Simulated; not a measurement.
Consider CrAs in the NiAs type structure (space group P6_3/mmc, No. 194; ferromagnetic; relaxed with 0.1 eV smearing).

```xyz
4
Lattice="3.5751 0.0000 0.0000 -1.7875 3.0961 0.0000 0.0000 0.0000 5.5202" Properties=species:S:1:pos:R:3 pbc="T T T"
Cr     0.0000     0.0000     0.0000
Cr     0.0000     0.0000     2.7601
As     0.0000     2.0641     1.3800
As     1.7875     1.0320     4.1401
```

Cartesian axes are those of the cell as printed.

Method: PBEsol (PAW; 420 eV plane waves; no spin-orbit coupling).

One thing is altered: uniaxial strain ε_zz = −5.77 %, all other strain components held at zero; the atoms relax in the strained cell.

Stress of the strained cell less that of the base (GPa, compression positive):
```
    5.9     0.0     0.0
    0.0     5.9     0.0
    0.0     0.0    14.4
```

**Question.** Which secant stiffness values (nonlinear terms included at this strain) does this give?

**Answer.** With tension counted positive, σ_ii/ε with ε = -0.0577: C33 ≈ 250 GPa, C13 ≈ 100 GPa and C23 ≈ 100 GPa.

As a check, the harmonic strain energy ½ V₀ σ:ε is 40 meV/atom; the computed energy rise is 38 meV/atom.

The magnetic state is the one reached from the starting moments; lower states were not searched for. Each relaxation kept the symmetry of its starting cell; stability was not tested. The cell may lie outside the range where this phase exists.
